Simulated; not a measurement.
## Response to strain in Li2S

The reference is Li₂S in the anti-fluorite structure (space group Fm-3m, No. 225).

```yaml
crystal:
  lattice:
    - [0.00000, 2.82746, 2.82746]
    - [2.82746, 0.00000, 2.82746]
    - [2.82746, 2.82746, 0.00000]
  atoms:
    - { symbol: Li, position: [0.25000, 0.25000, 0.25000] }
    - { symbol: Li, position: [0.75000, 0.75000, 0.75000] }
    - { symbol: S, position: [0.00000, 0.00000, 0.00000] }
```

Strains are applied to the cell and any free atomic positions relax.

Level of theory: DFT with PBEsol, PAW potentials and a 420 eV plane-wave cutoff, without spin-orbit coupling.

```tsv
isotropic strain (%)	pressure (GPa)
-3	4.6
-2.5	3.7
-1.5	2.1
-1	1.3
0	0.0
0.5	?
1.5	-1.7
2	-2.2
2.5	-2.7
```

Question: Fit P = P₀ − Bδ + Cδ² with δ = (1 + ε)³ − 1 to the rows shown and predict the withheld row.

Answer: Least squares on the printed values gives P₀ = 0.0 GPa, B = 42.8 GPa, C = 111 GPa (largest residual 0.1 GPa); this predicts -0.6 GPa, and the run gives -0.6 GPa, in agreement.

Whether these cells are dynamically stable was not tested.
